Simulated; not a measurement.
The reference is an 8-atom supercell of BeS in the zinc blende structure (space group F-43m, No. 216; a = 4.876 Å) at its relaxed geometry.

All numbers come from PBE/PAW, no spin-orbit coupling.

Base values:

Mean distance from the defect site to its nearest host atoms: 2.11 Å
Pressure: 0.0 GPa

The change: one Be atom is removed, atoms relaxed at fixed cell, starting from a slightly rattled geometry.

### Question
What happens to the mean distance from the defect site to its nearest host atoms?

### Answer
The mean distance from the defect site to its nearest host atoms increases by 0.07 Å to 2.18 Å.

### Question
Estimate the effect on the pressure.

### Answer
The pressure goes from zero to -0.3 GPa.

BeS itself is non-magnetic; for the cell with the vacancy, other magnetic orders were not ruled out. In so small a cell the defect repeats every few ångströms: this is an ordered compound, not a dilute defect. A case with no gap was solved on a k-mesh chosen for an insulator, which is coarse for it. The defect cell is spin-polarised and ends with 1.9 μB.
